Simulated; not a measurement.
# BaTiO3, response to strain

Base system: BaTiO$_{3}$ in the cubic perovskite structure (space group Pm-3m, No. 221; a = 3.9699 Å). Axes: x, y, z lie along the cube axes.

Strains are applied to the cell and any free atomic positions relax.

All numbers come from PBEsol (PAW; 420 eV plane waves; no spin-orbit coupling).

Candidates:
(a) tensor shear ε_xy = +2.00 %
(b) tensor shear ε_xy = +1.00 %
(c) tensor shear ε_xy = +0.33 %

Notes on the quantities. energy relative to the base: free energy F.

Q: Order them by energy relative to the base, lowest first.

A: (c) tensor shear ε_xy = +0.33 % (+0.2 meV/atom), (b) tensor shear ε_xy = +1.00 % (+1.9 meV/atom), (a) tensor shear ε_xy = +2.00 % (+7.8 meV/atom)

Whether these cells are dynamically stable was not tested. All final runs are without spin polarisation. Many cubic perovskites are stable only at high temperature; tilts and polar distortions were not tested. This is not the structure that BaTiO3 has at room temperature and ambient pressure.
